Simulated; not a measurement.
A periodic model of amorphous Si$_{24}$O$_{48}$Ru:

```
CELL_PARAMETERS angstrom
     10.02470    -0.16825    -0.03765
     -0.16825    10.46173    -0.39184
     -0.03765    -0.39184    10.71863
ATOMIC_POSITIONS crystal
  Si 0.02253 0.91817 0.15705
  Si 0.40508 0.98495 0.54171
  Si 0.05559 0.58517 0.67660
  Si 0.49704 0.26126 0.62978
  Si 0.45840 0.64295 0.06596
  Si 0.81761 0.57534 0.47454
  Si 0.67903 0.90192 0.77291
  Si 0.50911 0.10330 0.29209
  Si 0.96928 0.94697 0.87107
  Si 0.07747 0.44176 0.83492
  Si 0.88025 0.20959 0.80876
  Si 0.56712 0.72603 0.57785
  Si 0.42104 0.88742 0.90546
  Si 0.27137 0.06525 0.10353
  Si 0.77599 0.97688 0.30706
  Si 0.25242 0.52325 0.23978
  Si 0.71966 0.50152 0.09228
  Si 0.20555 0.84091 0.69306
  Si 0.41536 0.48796 0.46735
  Si 0.64617 0.38228 0.33392
  Si 0.75853 0.11628 0.58264
  Si 0.27160 0.32038 0.02879
  Si 0.96532 0.62947 0.21871
  Si 0.51410 0.40238 0.90662
  O  0.55959 0.95876 0.86354
  O  0.89195 0.18030 0.65442
  O  0.73830 0.82653 0.30952
  O  0.94773 0.34880 0.85292
  O  0.51364 0.35138 0.76054
  O  0.15415 0.69950 0.63297
  O  0.66900 0.42469 0.96014
  O  0.17013 0.98552 0.18920
  O  0.34049 0.63183 0.16867
  O  0.01626 0.77590 0.20615
  O  0.18894 0.40755 0.93611
  O  0.64744 0.22685 0.58402
  O  0.70951 0.39696 0.19661
  O  0.33281 0.82276 0.78724
  O  0.19554 0.18359 0.04542
  O  0.41703 0.35250 0.53667
  O  0.86687 0.57154 0.10204
  O  0.75739 0.42764 0.44245
  O  0.27815 0.51752 0.39106
  O  0.79190 0.06327 0.44052
  O  0.25720 0.92735 0.57973
  O  0.63524 0.02112 0.23229
  O  0.52377 0.47991 0.35395
  O  0.02996 0.59332 0.83213
  O  0.44142 0.53944 0.94257
  O  0.28947 0.38687 0.16971
  O  0.90928 0.00786 0.22484
  O  0.58469 0.23803 0.33863
  O  0.70532 0.99716 0.66162
  O  0.01240 0.90310 0.00578
  O  0.96349 0.10245 0.87761
  O  0.40009 0.12176 0.18475
  O  0.42839 0.03809 0.40381
  O  0.32358 0.98264 0.98118
  O  0.50210 0.86022 0.53887
  O  0.42227 0.29620 0.97470
  O  0.12535 0.44234 0.68492
  O  0.07858 0.90388 0.76544
  O  0.89847 0.61588 0.35349
  O  0.46692 0.78279 0.00416
  O  0.62205 0.75940 0.72108
  O  0.45328 0.60969 0.56752
  O  0.69765 0.67406 0.50295
  O  0.42386 0.11773 0.63778
  O  0.09624 0.54263 0.21418
  O  0.91883 0.57757 0.59431
  O  0.61027 0.61576 0.12133
  O  0.82053 0.88326 0.84185
  Ru 0.61339 0.82143 0.16453
```

Methods: PBE, scalar-relativistic without spin-orbit coupling; r2SCAN, scalar-relativistic without spin-orbit coupling; HSE06, scalar-relativistic without spin-orbit coupling. Neutral PBE cell, which sets geometry, pressure and energy: sampling: a 2×2×2 Γ-centred mesh; Fermi-Dirac width 0.01 eV; collinear spin, started from moments on atoms; no Hubbard U, moments started parallel, and no other order was tried. In the spin-polarised cell the level spacing at the Fermi energy can part levels of unlike spin. Exact exchange is cut at the faces of this 10 Å cell, which leaves hybrid gaps a finite-size error.

It comes from a melt-quench run on a machine-learned potential (CHGNet), relaxed afterwards by DFT. O atoms were pushed apart under 1.9 Å during the dynamics, to hinder bonds among them. The hot cell started wider than the set density and was brought back towards it in steps. It is the lowest in DFT energy of 2 quenches. It is a model cell: composition and starting density were chosen by hand, and all elements were melted together. No dispersion term was used. Its density started from a set value of 2.33 and ended at 2.28 g/cm³. The quench (nominally 320 K/ps over its main leg) was far faster than any real one, so the model tends to hold more defects than a real film. Values belong to this one cell and scatter from quench to quench. Volume and shape were free in the relaxation.

**Question.** Give the pressure, the energy against reference phases and the spacing of the highest filled and lowest empty levels.

**Answer.** 
| Quantity | Value |
|---|---|
| Pressure on a 2×2×2 Γ-centred mesh | 0.02 GPa |
| Largest force and stress component on that mesh (the relaxation ran on the zone centre alone) | 0.06 eV/Å and 0.0 GPa |
| Energy relative to alpha cristobalite + hcp Ru (lowest mix at this level among the phases computed, not always the ambient ones) | 0.192 eV/atom |
| Level spacing at the Fermi energy on a 2×2×2 Γ-centred mesh (PBE) | 0.43 eV |
| Level spacing at the Fermi energy at the zone centre (PBE) | 0.49 eV |
| Level spacing at the Fermi energy at the zone centre (r2SCAN) | 1.06 eV |
| Level spacing at the Fermi energy at the zone centre (HSE06) | 1.76 eV |
| Distance between the nearest levels spread over more than a fifth of the atoms or a third of the atoms of their main element (six at least) (PBE, zone centre) | 5.51 eV |
| Net moment | 2.00 μB |

**Question.** At PBE and the zone centre, how localised are the states just below and above the Fermi level (participation number: the atoms over which a state spreads)?

**Answer.** The highest filled state is spread over 1.3 atoms' worth, largest on Ru73, with weights by element (charge in smoothed Voronoi cells) Ru 0.86, O 0.12, Si 0.01. The lowest empty state is spread over 3.5 atoms' worth, largest on Si11, with weights by element (charge in smoothed Voronoi cells) Si 0.56, O 0.42, Ru 0.02.

At PBE the levels at both edges of the gap are localised (band-tail or defect states), and the nearest spread-out levels lie 5.5 eV apart at the zone centre.

Bonds are counted up to Si-Si 2.60 Å, Si-O 1.90 Å, Si-Ru 2.83 Å, O-O 1.58 Å, O-Ru 2.33 Å, Ru-Ru 3.21 Å. Two cations that share two anions don't count as bonded, nor two that share one unless they lie closer than Si-Si 2.38 Å, Si-Ru 2.75 Å, Ru-Ru 3.12 Å.
